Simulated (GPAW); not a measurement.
**Several settings converged on a (111) slab of Ir (cut from a parent of space group no. 225; 3 atoms in the cell)**

```
Ir
1.0
    2.70171     0.00000     0.00000
    1.35086     2.33975     0.00000
    0.00000     0.00000    18.41181
Ir
3
Direct
  0.33333   0.33333   0.38019
  0.66667   0.66667   0.50000
  0.00000   0.00000   0.61981
```

Base method: PBE, GPAW PAW datasets PBE (gpaw-data 1.0.1) (plane waves; GPAW 25.7.0).

Base settings: mode = pw; ecut = 550 eV; xc = PBE; kpts = 6 6 1; mesh shift (steps) = 0 0 0; occupations.name = methfessel-paxton; occupations.width = 0.1 eV; occupations.order = 0; nbands = -11; symmetry.symmorphic = false.

The count of work is k-points × plane waves × bands × iterations; it is no time. Core times come from one kind of shared machine, to one figure; runs under 30 s give none.

**The vacuum**

The mesh stays at the base's, so the ladder's end is converged at best in this setting alone.

Only quantities that move along the ladder and can be compared are tabulated.

```tsv
vacuum between outermost atoms (Å)	free energy less the last step's (meV/atom)	largest difference of a force vector from the last step's (eV/Å)	count of work / last
3.0	-355.96	1.403	0.17
4.0	-72.55	0.288	0.23
5.0	-12.72	0.021	0.23
6.0	-2.59	0.002	0.23
7.0	-0.59	0.009	0.29
8.0	-0.15	0.003	0.28
10.0	-0.06	0.003	0.33
12.0	0.00	0.003	0.35
14.0	0.01	0.008	0.44
17.0	0.00	0.005	0.54
20.0	0.00	0.007	0.62
25.0	-0.02	0.003	0.82
30.0	0.00	0.000	1.0
```

Smallest vacuum between outermost atoms (Å) that holds the free energy within 5 meV/atom of the last step, with all finer ones: 6.0, at 0.23 of the last step's count of work; the step before is off by 13 meV/atom.

**The k-point mesh**

Only quantities that move along the ladder and can be compared are tabulated.

| kpts | free energy less the last step's (meV/atom) | largest difference of a force vector from the last step's (eV/Å) | count of work / last | core time / last (rough) |
|---|---|---|---|---|
| 3 3 1 | 755.22 | 0.895 | 0.028 | – |
| 4 4 1 | -256.10 | 0.285 | 0.030 | – |
| 5 5 1 | 50.81 | 0.139 | 0.037 | – |
| 6 6 1 | 29.86 | 0.030 | 0.052 | – |
| 7 7 1 | -22.98 | 0.034 | 0.066 | – |
| 9 9 1 | 10.35 | 0.042 | 0.12 | 0.2 |
| 10 10 1 | -5.25 | 0.084 | 0.12 | 0.2 |
| 12 12 1 | 3.68 | 0.003 | 0.15 | 0.3 |
| 14 14 1 | -3.54 | 0.015 | 0.23 | 0.3 |
| 16 16 1 | 3.76 | 0.025 | 0.22 | 0.3 |
| 19 19 1 | 1.57 | 0.029 | 0.31 | 0.3 |
| 22 22 1 | -0.67 | 0.017 | 0.39 | 0.5 |
| 26 26 1 | 0.09 | 0.006 | 0.55 | 0.6 |
| 31 31 1 | -0.04 | 0.002 | 0.68 | 0.9 |
| 36 36 1 | 0.00 | 0.000 | 1.0 | 1 |

Coarsest kpts that holds the free energy within 0.5 meV/atom of the last step, with all finer ones: 26 26 1; the step before is off by 0.67 meV/atom.

Coarsest kpts that holds the forces within 0.02 eV/Å of the last step, with all finer ones: 22 22 1, at 0.39 of the last step's count of work; the step before is off by 0.029 eV/Å.

**The plane-wave cutoff**

The mesh stays at the base's, so the ladder's end is converged at best in this setting alone.

Only quantities that move along the ladder and can be compared are tabulated.

```csv
ecut,free energy less the last step's (meV/atom),largest difference of a force vector from the last step's (eV/Å),count of work / last,core time / last (rough)
275 eV,307.52,0.018,0.11,–
330 eV,136.56,0.006,0.18,–
385 eV,55.41,0.004,0.21,–
470 eV,15.54,0.002,0.30,–
550 eV,4.26,0.005,0.37,–
660 eV,0.36,0.001,0.46,0.6
825 eV,0.02,0.001,0.65,0.8
1100 eV,0.00,0.000,1.0,1
```

Coarsest ecut that holds the forces within 0.01 eV/Å of the last step, with all finer ones: 330 eV, at 0.18 of the last step's count of work; the step before is off by 0.018 eV/Å.

Coarsest ecut that holds the free energy within 2 meV/atom of the last step, with all finer ones: 660 eV; the step before is off by 4.3 meV/atom.

On the base run: the starting cell has typed, rounded lattice constants, without a prior relaxation at this level. The slab is cut from that crystal, and its faces are unrelaxed. Its lattice was rescaled by up to half a per cent. Spin polarisation is off. Without a gap this mesh is coarse (it stands for a supercell whose shortest in-plane vector is 16 Å).

Left out of this page: 1 run of the series outside the window shown, repeating another row's setting, or not comparable.
